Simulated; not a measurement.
This concerns the energy change on adding H + NH2 to slab B from NH3 (gas). Reaction: cell B + NH3 (gas) → cell A. Negative: the products are lower in energy.

Cell A: a slab of TiSi2 (Fddd) cut along (001), 28 atoms, oblique cell of 9.57 × 4.78 Å (39.8 Å²), symmetry P1 within 0.02 Å, 8.7 Å thick under 16 Å of vacuum, in-plane vectors held at the crystal's; planes from bottom to top: Ti2Si4 × 4 | H3N, its two faces unlike (dipole correction applied); added, foreign or displaced atoms, above the top plane: NH2 bound through N to 1 Si at 1.90 Å and 1 Ti at 2.24 Å; H bound to 1 Si at 1.54 Å; against B it holds H + NH2 more, on a cell with six atoms a plane; spin state with PBE: run without spin, k-point mesh 4×7×1.
```yaml
crystal:
  lattice:
    - [9.56661, 0.00000, 0.00000]
    - [-2.36741, 4.15637, 0.00000]
    - [0.00000, 0.00000, 24.38921]
  atoms:
    - { symbol: Si, position: [0.08319, 0.87404, 0.58945] }
    - { symbol: Si, position: [0.42144, 0.13942, 0.58389] }
    - { symbol: Si, position: [0.39786, 0.60515, 0.32629] }
    - { symbol: Si, position: [0.07057, 0.30564, 0.32396] }
    - { symbol: Si, position: [0.32649, 0.32547, 0.41503] }
    - { symbol: Si, position: [0.15669, 0.64159, 0.41445] }
    - { symbol: Si, position: [0.16307, 0.15946, 0.50334] }
    - { symbol: Si, position: [0.32667, 0.83333, 0.50048] }
    - { symbol: Ti, position: [0.25992, 0.50670, 0.59119] }
    - { symbol: Ti, position: [0.24736, 0.97989, 0.32797] }
    - { symbol: Ti, position: [0.99657, 0.99924, 0.41496] }
    - { symbol: Ti, position: [0.99129, 0.49287, 0.50759] }
    - { symbol: Si, position: [0.59384, 0.84960, 0.59522] }
    - { symbol: Si, position: [0.90075, 0.13395, 0.60007] }
    - { symbol: Si, position: [0.92191, 0.68722, 0.32402] }
    - { symbol: Si, position: [0.59454, 0.39080, 0.32743] }
    - { symbol: Si, position: [0.83000, 0.34781, 0.41394] }
    - { symbol: Si, position: [0.66858, 0.67611, 0.41503] }
    - { symbol: Si, position: [0.66037, 0.16111, 0.49922] }
    - { symbol: Si, position: [0.83067, 0.83973, 0.50253] }
    - { symbol: Ti, position: [0.74512, 0.49090, 0.58555] }
    - { symbol: Ti, position: [0.74484, 0.01495, 0.32623] }
    - { symbol: Ti, position: [0.49481, 0.99466, 0.40985] }
    - { symbol: Ti, position: [0.49788, 0.50714, 0.50327] }
    - { symbol: N, position: [0.45153, 0.67097, 0.65574] }
    - { symbol: H, position: [0.46053, 0.49656, 0.67729] }
    - { symbol: H, position: [0.45882, 0.84363, 0.68228] }
    - { symbol: H, position: [0.92930, 0.26081, 0.65955] }
```

Cell B: a slab of TiSi2 (Fddd) cut along (001), 24 atoms, oblique cell of 9.57 × 4.78 Å (39.8 Å²), symmetry P2/c within 0.02 Å, 6.4 Å thick under 16 Å of vacuum, in-plane vectors held at the crystal's; planes from bottom to top: Ti2Si4 × 4; all atoms within 0.5 Å of the crystal's sites, so no reconstruction; spin state with PBE: run without spin, k-point mesh 4×7×1.
```yaml
crystal:
  lattice:
    - [9.56661, 0.00000, 0.00000]
    - [-2.36741, 4.15637, 0.00000]
    - [0.00000, 0.00000, 22.41936]
  atoms:
    - { symbol: Si, position: [0.08791, 0.86199, 0.64334] }
    - { symbol: Si, position: [0.41209, 0.13801, 0.64334] }
    - { symbol: Si, position: [0.41209, 0.63801, 0.35666] }
    - { symbol: Si, position: [0.08791, 0.36199, 0.35666] }
    - { symbol: Si, position: [0.33279, 0.34079, 0.45250] }
    - { symbol: Si, position: [0.16721, 0.65921, 0.45250] }
    - { symbol: Si, position: [0.16721, 0.15921, 0.54750] }
    - { symbol: Si, position: [0.33279, 0.84079, 0.54750] }
    - { symbol: Ti, position: [0.25000, 0.50000, 0.64236] }
    - { symbol: Ti, position: [0.25000, 0.00000, 0.35764] }
    - { symbol: Ti, position: [0.00000, 0.00000, 0.44988] }
    - { symbol: Ti, position: [0.00000, 0.50000, 0.55012] }
    - { symbol: Si, position: [0.58791, 0.86199, 0.64334] }
    - { symbol: Si, position: [0.91209, 0.13801, 0.64334] }
    - { symbol: Si, position: [0.91209, 0.63801, 0.35666] }
    - { symbol: Si, position: [0.58791, 0.36199, 0.35666] }
    - { symbol: Si, position: [0.83279, 0.34079, 0.45250] }
    - { symbol: Si, position: [0.66721, 0.65921, 0.45250] }
    - { symbol: Si, position: [0.66721, 0.15921, 0.54750] }
    - { symbol: Si, position: [0.83279, 0.84079, 0.54750] }
    - { symbol: Ti, position: [0.75000, 0.50000, 0.64236] }
    - { symbol: Ti, position: [0.75000, 0.00000, 0.35764] }
    - { symbol: Ti, position: [0.50000, 0.00000, 0.44988] }
    - { symbol: Ti, position: [0.50000, 0.50000, 0.55012] }
```

Reference: an isolated NH3 molecule (singlet) in a box of 13 × 12 × 12 Å.

All numbers come from an electronic-structure code, plane waves with PAW, its PAW set soft_1, cutoff 420 eV, 500 eV for r2SCAN. The structures are at rest with PBE, within the held lattices; other levels are single points on them. Neutral cells; Fermi-Dirac smearing of at most 0.05 eV in the solids, energies taken to zero width. The lattices are those relaxed with PBE, so at other levels the solids can be strained, which adds to the spread. Larger cells are relaxed from a start prepared with the learned potential CHGNet till forces fall under 0.03 eV/Å, which some starts already meet. A dispersion term (D3(BJ), or D4 for r2SCAN) was computed beside these levels and is taken off wherever the name lacks it. Space groups of crystals are read within 0.01 Å. Static lattices, no vibrational contributions. The structures are the rest points that the relaxations reached, not proven lowest. No correction for cell size.

Q: What value does PBE give?

A: -0.89 eV, for cell B + NH3 (gas) → cell A.

Q: What do the other levels give, and how wide is the spread?

A: 
```
Functional  value (eV)  less PBE
----------  ----------  --------
r2SCAN           -1.16     -0.27
```

The levels shown span 0.27 eV, from r2SCAN (-1.16) to PBE (-0.89).
